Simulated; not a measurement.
# Response to strain in Li2S

Take Li2S in the anti-fluorite structure (space group Fm-3m, No. 225; a = 5.655 Å) as the base. Axes: x, y, z lie along the cube axes.

Strains are applied to the cell and any free atomic positions relax.

Calculations: Kohn–Sham DFT with the PBEsol functional, run with PAW and 420 eV plane waves, no SOC.

Notes on the quantities. energy relative to the base: free energy F.

| change | volume per atom | band gap | smallest direct gap | energy relative to the base |
|---|---|---|---|---|
| base | 15.07 Å³ | 3.20 eV | 4.21 eV | 0 meV/atom |
| tensor shear ε_xy = +1.43 % | 15.07 Å³ | 3.14 eV | 4.14 eV | ___ |
| tensor shear ε_xy = +1.14 % | 15.07 Å³ | 3.16 eV | 4.16 eV | +0.8 meV/atom |
| tensor shear ε_xy = +0.57 % | 15.07 Å³ | ___ | 4.19 eV | +0.2 meV/atom |
| tensor shear ε_xy = +0.86 % | 15.07 Å³ | 3.17 eV | 4.17 eV | +0.5 meV/atom |
| tensor shear ε_xy = +1.71 % | 15.07 Å³ | 3.13 eV | 4.12 eV | +1.9 meV/atom |
| tensor shear ε_xy = +0.29 % | 15.07 Å³ | 3.19 eV | 4.20 eV | +0.1 meV/atom |
| tensor shear ε_xy = +2.00 % | 15.06 Å³ | 3.11 eV | 4.10 eV | ___ |

Question: Some entries are withheld; estimate them.

Answer: 
- tensor shear ε_xy = +1.43 %, energy relative to the base: +1.3 meV/atom
- tensor shear ε_xy = +0.57 %, band gap: 3.18 eV
- tensor shear ε_xy = +2.00 %, energy relative to the base: +2.6 meV/atom

Semilocal Kohn–Sham gaps tend to fall short of experiment. Stability against distortions was not tested.
